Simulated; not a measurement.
**BaHfO3: element substitutions**

The reference is BaHfO₃ in the cubic perovskite structure (space group Pm-3m, No. 221; a = 4.206 Å).

Each row replaces one element on all its sites; cell and atoms are relaxed.

The values are results of PBE (PAW, scalar-relativistic without spin-orbit coupling), not measurements.

```json
[
 {"change": "base", "lattice parameter a": "4.206 Å", "band gap": "3.62 eV"},
 {"change": "O → F", "lattice parameter a": "___", "band gap": "zero"},
 {"change": "Hf → Ti", "lattice parameter a": "___", "band gap": "___"},
 {"change": "O → Te", "lattice parameter a": "___", "band gap": "zero"}
]
```

Task: What belongs in the blanks?

Result: 
- O → F, lattice parameter a: 4.563 Å
- Hf → Ti, lattice parameter a: 4.019 Å
- Hf → Ti, band gap: 1.78 eV
- O → Te, lattice parameter a: 5.648 Å

Other magnetic orders, which the real material may have, were not ruled out. Spin-orbit coupling, missing from the scalar runs, can matter with Hf and Te. Stability against distortions was not tested. As relaxed here, BaHfF3 and BaHfTe3 are hypothetical phases, not in the database extracts checked. The base started in P4mm and relaxed to Pm-3m at this level. BaHfF3 was run spin-polarised and is ferromagnetic here, with 2.6 μB per cell; the other runs are not spin-polarised. This is not the structure that BaTiO3 has at room temperature and ambient pressure. The zero or small gap of BaHfTe3 can change with the level of theory.
